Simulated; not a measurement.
Start from AgI in the zinc blende structure (space group F-43m, No. 216; a = 6.628 Å).

(Cell as relaxed with PBE.)

Levels (PAW): PBE (420 eV, scalar-relativistic without spin-orbit coupling); PBEsol (420 eV, no SOC).

Each level relaxes its own structure.

| base | PBE | PBEsol |
|---|---|---|
| volume per atom | 36.39 Å³ | 33.54 Å³ |
| lattice parameter a | 6.628 Å | 6.450 Å |
| band gap | 1.34 eV | 1.20 eV |

It is then changed as follows: electrons 1.0×10^21 cm⁻³, on a uniform background at fixed cell.

| quantity | PBE | PBEsol |
|---|---|---|
| Fermi level relative to the doped band's edge (positive inside the band; to 0.05 eV) | +1.05 eV | (withheld) |
| valley order (the lowest conduction-band minima on the path, energy above the VBM, named in the base's zone) | Γ 1.31 eV; L along ⟨111⟩ 2.76 eV | (withheld) |

Task: What does PBEsol give?

Result: 
- Fermi level relative to the doped band's edge (positive inside the band; to 0.05 eV), PBEsol: +1.10 eV
- valley order (the lowest conduction-band minima on the path, energy above the VBM, named in the base's zone), PBEsol: Γ 1.16 eV; L along ⟨111⟩ 2.62 eV

PBE's Fermi level from band edge lies 0.05 eV below PBEsol's; both order the valleys alike. Neither level is exact; PBEsol is the comparison here, not a measurement.

Carriers are added with a uniform compensating background; total energy and stress of such cells depend on the potential's zero and are not compared; many-body gap narrowing is missing at this level. Spin-orbit coupling, missing from the scalar runs, can matter with I. No phonon test of stability was made.
